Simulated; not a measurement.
## MoS2 under a change: pressure 4.2 GPa

The reference is MoS2 in the 2H-MoS2 type structure (space group P6_3/mmc, No. 194; a = 3.1732 Å, c = 12.4370 Å; layered, stacked along the Cartesian z axis).

One thing is altered: cell and atoms relaxed at a pressure of 4.2 GPa.

The values are results of r2SCAN+rVV10 (PAW; 500 eV plane waves; no spin-orbit coupling), earlier PAW set, not measurements. k-mesh 12×12×3 (Γ-centred); smearing 0.05 eV (Fermi–Dirac).

```csv
quantity,base,changed,shift
density,4.90 g/cm³,5.26 g/cm³,+0.36 g/cm³
c/a ratio,3.919,3.772,-0.1475
enthalpy H = E + PV relative to the base's energy,–,+0.46 eV/atom,–
band gap,1.01 eV,0.74 eV,-0.27 eV
smallest direct gap,1.74 eV,1.82 eV,+0.073 eV
width of the top valence band,1.68 eV,1.88 eV,+0.20 eV
electron mass (principal values),"0.56, 0.57, 0.80 mₑ (off the special points)","0.48, 0.52, 0.70 mₑ (off the special points)",–
hole mass (principal values),"0.69, 0.69, 0.87 mₑ (at Γ)","0.51, 0.51, 1.0 mₑ (at Γ)",–
"valence-band top at Γ (three highest levels, from the VBM)","0.00, -1.13, -1.36 eV","0.00, -1.13, -1.46 eV",–
```

Load acts through the strain it causes; cell and atoms are relaxed under it. Masses are band curvatures over ±0.01 Å⁻¹ around the edge. Whether these cells are dynamically stable was not tested.
